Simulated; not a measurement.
**A short convergence ladder for Br (Immm, 1 atom in the cell)**

```xyz
1
Lattice="-1.2829 1.7148 3.5673 1.2829 -1.7148 3.5673 1.2829 1.7148 -3.5673" Properties=species:S:1:pos:R:3 pbc="T T T"
Br     0.0000     0.0000     0.0000
```

Base method: LDA (PW92), default PAW files made with PBE (plane waves).

Base settings: basis.ecutwfc = 420 eV; kpoints.mp_grid.grid = 16 16 16; hamiltonian.xc = lda; hamiltonian.pseudopotentials = {kind: paw} (the program's default PAW files); scf.occupations.method = fermi_dirac; scf.occupations.width = 0.1 eV.

The count of work is k-points × plane waves × bands × iterations; it is no time. Core times come from one kind of shared machine, to one figure; runs under 30 s give none.

**The size of a vacancy's supercell**

On Br (Immm, 2 atoms in the cell), and larger cells. This phase is built of chains of evenly spaced atoms; it is not the molecular crystal that bromine forms at ambient pressure.

Steps: 2 x 1 x 1 supercell, one Br atom taken out, nothing relaxed; 2 x 2 x 1 supercell, one Br atom taken out, nothing relaxed; and so on, with the mesh thinned in proportion.

Only quantities that move along the ladder and can be compared are tabulated.

```tsv
atoms	unrelaxed vacancy energy (eV)	count of work / last	core time / last (rough)
2	0.145	0.069	–
4	1.215	0.25	0.1
8	1.218	0.18	0.09
12	1.260	0.84	0.5
18	0.677	1.4	1
27	0.997	1.0	1
```

Smallest size that holds the unrelaxed vacancy energy within 0.1 eV: not settled: the last two steps still differ by 0.32 eV, over half the tolerance, so the ladder does not show it. The shape of the cell matters as well as its size. With 2 atoms, the removed atom repeats at every site along its chain, so a whole chain is taken out and the value is not that of a single vacancy. With 4, 8 and 12 atoms, every second atom of a chain is missing, so their close agreement is no sign of convergence.

On the base run: the starting cell comes from a database of computed structures (which also holds hypothetical and non-ambient phases and stackings), without a prior relaxation at this level. Its lattice was rescaled by up to half a per cent.

Keys are those of the program.
